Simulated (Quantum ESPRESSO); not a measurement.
Checking a run of Quantum ESPRESSO on MgW₄O₁₂ (Im-3, 17 atoms in the cell). The aim is a self-consistent single point with DFT, PBEsol+U, plane waves, GBRV 1.5 ultrasoft (PBESOL) pseudopotentials.

Cell that was meant: a = 6.6579 Å, b = 6.6579 Å, c = 6.6579 Å, α = 109.47°, β = 109.47°, γ = 109.47°.

Part of the input:

```fortran
    ecutrho = 320
    occupations = 'smearing'
    smearing = 'fd'
    degauss = 0.3
    nspin = 2
    starting_magnetization(2) = 0.071
/
```

Output, abridged:

```
     Message from routine setup:
     using ibrav=0 with symmetry is DISCOURAGED, use correct ibrav instead
     G-vector sticks info
   [... lines left out ...]

     =================== HUBBARD OCCUPATIONS ===================
     ------------------------ ATOM    2 ------------------------
     Tr[ns(  2)] (up, down, total) =   3.90000  0.00000  3.90000
     Atomic magnetic moment for atom   2 =   3.90000
     SPIN  1
     eigenvalues:
       0.780  0.780  0.780  0.780  0.780
     SPIN  2
     eigenvalues:
       0.000  0.000  0.000  0.000  0.000
   [... 3 blocks of this kind left out ...]

     Number of occupied Hubbard levels =   15.6000

     Atomic wfc used for Hubbard projectors are orthogonalized
     Self-consistent Calculation

     iteration #  1     ecut=    40.00 Ry     beta= 0.30

     =================== HUBBARD OCCUPATIONS ===================
     ------------------------ ATOM    2 ------------------------
     Tr[ns(  2)] (up, down, total) =   2.55408  1.40516  3.95925
     Atomic magnetic moment for atom   2 =   1.14892
     SPIN  1
     eigenvalues:
       0.359  0.359  0.608  0.608  0.619
     SPIN  2
     eigenvalues:
       0.207  0.207  0.326  0.326  0.339
   [... 3 blocks of this kind left out ...]

     Number of occupied Hubbard levels =   15.8370

   [... lines left out ...]
     atom   8 (R=0.121)  charge=  5.2665  magn=  0.0000
     atom   9 (R=0.121)  charge=  5.2665  magn=  0.0000
     atom  10 (R=0.121)  charge=  5.2665  magn=  0.0000
     atom  11 (R=0.121)  charge=  5.2665  magn=  0.0000
     atom  12 (R=0.121)  charge=  5.2665  magn=  0.0000
     atom  13 (R=0.121)  charge=  5.2665  magn=  0.0000
     atom  14 (R=0.121)  charge=  5.2665  magn=  0.0000
     atom  15 (R=0.121)  charge=  5.2665  magn=  0.0000
     atom  16 (R=0.121)  charge=  5.2665  magn=  0.0000
     atom  17 (R=0.121)  charge=  5.2665  magn=  0.0000
     End of self-consistent calculation

     =================== HUBBARD OCCUPATIONS ===================
     ------------------------ ATOM    2 ------------------------
     Tr[ns(  2)] (up, down, total) =   2.19028  2.19028  4.38056
     Atomic magnetic moment for atom   2 =   0.00000
     SPIN  1
     eigenvalues:
       0.274  0.274  0.543  0.543  0.557
     SPIN  2
     eigenvalues:
       0.274  0.274  0.543  0.543  0.557

     Number of occupied Hubbard levels =   17.5222

     the Fermi energy is    10.3117 ev

!    total energy              =   -1155.91036052 Ry
     estimated scf accuracy    <          1.7E-11 Ry
     smearing contrib. (-TS)   =     -15.24829833 Ry
     internal energy E=F+TS    =   -1140.66206220 Ry

   [... lines left out ...]
     total magnetization       =     0.00 Bohr mag/cell
     absolute magnetization    =     0.00 Bohr mag/cell
     Total force =     0.184947     Total SCF correction =     0.000009
   [... lines left out ...]

     negative rho (up, down):  1.363E-01 1.363E-01
          total   stress  (Ry/bohr**3)                   (kbar)     P=      505.86
   0.00343874  -0.00000000  -0.00000000          505.86       -0.00       -0.00
  -0.00000000   0.00343874  -0.00000000           -0.00      505.86       -0.00
  -0.00000000  -0.00000000   0.00343874           -0.00       -0.00      505.86

   JOB DONE.
```

Problem. Is anything amiss in this input, and did it matter?

Solution. The run is not sound. The fault is a smearing width that is far too large. `degauss` is in Ry, so 0.3 is a width of several electronvolts, which moves electrons far across the Fermi level or the gap, and the free energy and its derivatives carry a large smearing term. To fix it, use a width small against the gap or band features. The run converged in 17 iterations without an error; against the sound input the free energy drops by 7.27 eV/atom, the pressure goes from -9.43 to 50.59 GPa, the largest force goes from 0.217 to 1.373 eV/Å and the size of the net moment goes from 0.12 to 0.00 μB/atom. Both runs hold 83 bands for 138 electrons, too few for the wide smearing, which would also fill higher bands. The sizes of these shifts therefore depend on the number of bands as well.

An input that runs soundly differs in these lines (not the only fix; some lines may just follow from the change or write a value another way):
```diff
-    degauss = 0.3
+    degauss = 0.0099958
```

With that input, the run converged in 21 iterations: free energy E − TS -15603.4091 eV; Fermi level (on the code's own zero) 8.69 eV; pressure -9.43 GPa; largest force (vector length) 0.217 eV/Å; size of the cell's spin moment 1.99 μB (DFT, PBEsol+U, plane waves, GBRV 1.5 ultrasoft (PBESOL) pseudopotentials).

On the sound input: the starting cell comes from a database of computed structures (which also holds hypothetical and non-ambient phases and stackings), without a prior relaxation at this level. Its lattice was rescaled by a random factor within 2.5 % of one. The magnetic order is the one reached from the typed start; others were not searched systematically. With U or open f shells several self-consistent states can exist. With a pressure of about -9 GPa the cell is away from its equilibrium volume at this level.
